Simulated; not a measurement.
Base system: SnSe in the GeS type structure (space group Pnma, No. 62; a = 11.5358 Å, b = 4.1209 Å, c = 4.5782 Å; layered, stacked along the Cartesian x axis). The in-plane lattice parameter a below is the slab's a, which is b of this bulk cell.

Calculations: r2SCAN+rVV10 (plane waves to 500 eV, PAW, no spin-orbit coupling).

Before the change:

```
Property                        Result
-----------------------------  -------
In-plane lattice parameter a   4.121 Å
Band gap                       0.89 eV
Shortest interatomic distance  2.757 Å
```

The change: a free-standing slab of 4 layers (16 atoms, 4 a layer) is cut normal to the stacking axis, with 15 Å of vacuum and the in-plane cell relaxed.

What happens to the excess energy per area of both faces, gap character, in-plane lattice parameter a, band gap and shortest interatomic distance?

The excess energy per area of both faces (slab less bulk energy over the cell's area: twice a surface energy) amounts to 0.53 J/m²; the gap character comes out as indirect, k = (0, 0.429, 0) in the run's primitive reciprocal basis → Γ–Z (67 % along); the in-plane lattice parameter a goes up by 0.009 Å, from 4.121 Å to 4.130 Å; the band gap goes up by 0.12 eV, from 0.89 eV to 1.01 eV; the shortest interatomic distance decreases by 0.044 Å (2.757 Å → 2.713 Å).

Slab and bulk were run on the same in-plane k-mesh (8 × 7). No phonon test of stability was made. Labels are those of the standard path for the cell's own space group.

The program is a code for electronic structure.
